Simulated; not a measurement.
Start of a relaxation of CdIn2O4 (spinel start, 56-atom cell) (held in this type by symmetry, stable or not):

```
CELL_PARAMETERS angstrom
      0.00000     0.00000     9.22204
      9.22204     0.00000     0.00000
      0.00000     9.22204     0.00000
ATOMIC_POSITIONS crystal
  Cd 0.75000 0.75000 0.75000
  Cd 0.75000 0.25000 0.25000
  Cd 0.25000 0.25000 0.75000
  Cd 0.25000 0.75000 0.25000
  Cd 0.50000 0.50000 0.50000
  Cd 0.50000 0.00000 0.00000
  Cd 0.00000 0.00000 0.50000
  Cd 0.00000 0.50000 0.00000
  In 0.37500 0.12500 0.37500
  In 0.37500 0.62500 0.87500
  In 0.87500 0.62500 0.37500
  In 0.87500 0.12500 0.87500
  In 0.12500 0.37500 0.37500
  In 0.12500 0.87500 0.87500
  In 0.62500 0.87500 0.37500
  In 0.62500 0.37500 0.87500
  In 0.37500 0.37500 0.12500
  In 0.37500 0.87500 0.62500
  In 0.87500 0.87500 0.12500
  In 0.87500 0.37500 0.62500
  In 0.12500 0.12500 0.12500
  In 0.12500 0.62500 0.62500
  In 0.62500 0.62500 0.12500
  In 0.62500 0.12500 0.62500
  O  0.36128 0.36128 0.36128
  O  0.36128 0.86128 0.86128
  O  0.86128 0.86128 0.36128
  O  0.86128 0.36128 0.86128
  O  0.61128 0.88872 0.61128
  O  0.61128 0.38872 0.11128
  O  0.11128 0.38872 0.61128
  O  0.11128 0.88872 0.11128
  O  0.36128 0.63872 0.63872
  O  0.36128 0.13872 0.13872
  O  0.86128 0.13872 0.63872
  O  0.86128 0.63872 0.13872
  O  0.61128 0.61128 0.88872
  O  0.61128 0.11128 0.38872
  O  0.11128 0.11128 0.88872
  O  0.11128 0.61128 0.38872
  O  0.63872 0.36128 0.63872
  O  0.63872 0.86128 0.13872
  O  0.13872 0.86128 0.63872
  O  0.13872 0.36128 0.13872
  O  0.88872 0.88872 0.88872
  O  0.88872 0.38872 0.38872
  O  0.38872 0.38872 0.88872
  O  0.38872 0.88872 0.38872
  O  0.63872 0.63872 0.36128
  O  0.63872 0.13872 0.86128
  O  0.13872 0.13872 0.36128
  O  0.13872 0.63872 0.86128
  O  0.88872 0.61128 0.61128
  O  0.88872 0.11128 0.11128
  O  0.38872 0.11128 0.61128
  O  0.38872 0.61128 0.11128
```

Level of theory: PBE (plane waves to 420 eV, PAW). No spin–orbit coupling. Its k-point mesh 3×3×3, Fermi–Dirac width 0.01 eV.

Held fixed: nothing of the cell; free forces relaxed under 0.03 eV/Å.

Q: What does it relax into, and how much energy is released?

A: The energy falls by 0.406 eV, and the end has space group Fd-3m, which the start had and the run cannot lower.

```
CELL_PARAMETERS angstrom
      0.00000     0.00000     9.31596
      9.31596     0.00000     0.00000
      0.00000     9.31596     0.00000
ATOMIC_POSITIONS crystal
  Cd 0.75000 0.75000 0.75000
  Cd 0.75000 0.25000 0.25000
  Cd 0.25000 0.25000 0.75000
  Cd 0.25000 0.75000 0.25000
  Cd 0.50000 0.50000 0.50000
  Cd 0.50000 0.00000 0.00000
  Cd 0.00000 0.00000 0.50000
  Cd 0.00000 0.50000 0.00000
  In 0.37500 0.12500 0.37500
  In 0.37500 0.62500 0.87500
  In 0.87500 0.62500 0.37500
  In 0.87500 0.12500 0.87500
  In 0.12500 0.37500 0.37500
  In 0.12500 0.87500 0.87500
  In 0.62500 0.87500 0.37500
  In 0.62500 0.37500 0.87500
  In 0.37500 0.37500 0.12500
  In 0.37500 0.87500 0.62500
  In 0.87500 0.87500 0.12500
  In 0.87500 0.37500 0.62500
  In 0.12500 0.12500 0.12500
  In 0.12500 0.62500 0.62500
  In 0.62500 0.62500 0.12500
  In 0.62500 0.12500 0.62500
  O  0.36197 0.36197 0.36197
  O  0.36197 0.86197 0.86197
  O  0.86197 0.86197 0.36197
  O  0.86197 0.36197 0.86197
  O  0.61197 0.88803 0.61197
  O  0.61197 0.38803 0.11197
  O  0.11197 0.38803 0.61197
  O  0.11197 0.88803 0.11197
  O  0.36197 0.63803 0.63803
  O  0.36197 0.13803 0.13803
  O  0.86197 0.13803 0.63803
  O  0.86197 0.63803 0.13803
  O  0.61197 0.61197 0.88803
  O  0.61197 0.11197 0.38803
  O  0.11197 0.11197 0.88803
  O  0.11197 0.61197 0.38803
  O  0.63803 0.36197 0.63803
  O  0.63803 0.86197 0.13803
  O  0.13803 0.86197 0.63803
  O  0.13803 0.36197 0.13803
  O  0.88803 0.88803 0.88803
  O  0.88803 0.38803 0.38803
  O  0.38803 0.38803 0.88803
  O  0.38803 0.88803 0.38803
  O  0.63803 0.63803 0.36197
  O  0.63803 0.13803 0.86197
  O  0.13803 0.13803 0.36197
  O  0.13803 0.63803 0.86197
  O  0.88803 0.61197 0.61197
  O  0.88803 0.11197 0.11197
  O  0.38803 0.11197 0.61197
  O  0.38803 0.61197 0.11197
```
